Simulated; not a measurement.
## Effect of Nb → Sc on Nb

The reference is Nb in the bcc (W type) structure (space group Im-3m, No. 229; a = 3.272 Å).

It is then changed as follows: every Nb is replaced by Sc, then cell and atoms are relaxed.

The values are results of plane-wave PAW DFT at the PBEsol level (unnamed code 420 eV), without spin-orbit coupling, earlier PAW set, not measurements. k-mesh 18×18×18 (Γ-centred); smearing 0.05 eV (Fermi–Dirac), for the changed cell.

| quantity | base | changed | shift |
|---|---|---|---|
| volume per atom | 17.52 Å³ | 23.87 Å³ | +6.35 Å³ |
| density | 8.81 g/cm³ | 3.13 g/cm³ | -5.68 g/cm³ |
| space group | Im-3m (No. 229) | Im-3m (No. 229) | – |
| shortest interatomic distance | 2.834 Å | 3.142 Å | +0.308 Å |
| band gap | zero | zero | – |

Whether these cells are dynamically stable was not tested. Bcc Sc is the high-temperature form of scandium, which is hcp at room temperature; the values here are for a static lattice. The base started in P-1 and relaxed to Im-3m at this level. The final runs are not spin-polarised. Sc has a high density of states at the Fermi level and may be magnetic at this level.
